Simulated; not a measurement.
Consider Be2C (space group Fm-3m, No. 225; a = 4.328 Å). Axes: x, y, z lie along the cube axes.

Level of theory: PBE (PAW; 420 eV plane waves; scalar-relativistic without spin-orbit coupling).

Now apply this change: uniaxial strain ε_zz = −2.50 %, all other strain components held at zero; the atoms relax in the strained cell.

Problem. Predict the stress tensor and what it implies for the stiffness.

Solution. Stress of the strained cell less that of the base (GPa, compression positive):
```
   0.57    0.00    0.00
   0.00    0.57    0.00
   0.00    0.00   15.01
```

Then −Δσ_ii/ε with ε = -0.0250 gives secant stiffness values (nonlinear terms included at this strain): C33 ≈ 601 GPa, C13 ≈ 23 GPa and C23 ≈ 23 GPa.

As a check, the harmonic strain energy −½ V₀ Δσ:ε is 7.9 meV/atom; the computed energy rise is 7.8 meV/atom.

Whether these cells are dynamically stable was not tested.
